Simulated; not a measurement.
Consider WS$_{2}$ (space group P6_3/mmc, No. 194; a = 3.154 Å, c = 12.141 Å; layered, stacked along the Cartesian z axis). Axes: x lies along a and z along c of the hexagonal cell.

All numbers come from PBE-D3(BJ), spin-orbit coupling left out.

It is then changed as follows: uniaxial strain ε_xx = −3.00 %, all other strain components held at zero; the atoms relax in the strained cell.

Question: Predict the stress tensor and what it implies for the stiffness.

Answer: Stress of the strained cell less that of the base (GPa, compression positive):
```
   8.57    0.00    0.00
   0.00    1.57    0.00
   0.00    0.00    0.34
```

Then −Δσ_ii/ε with ε = -0.0300 gives secant stiffness values (nonlinear terms included at this strain): C11 ≈ 286 GPa, C12 ≈ 52 GPa and C13 ≈ 11 GPa.

As a check, the harmonic strain energy −½ V₀ Δσ:ε is 14 meV/atom; the computed energy rise is 13 meV/atom.

Stability against distortions was not tested.
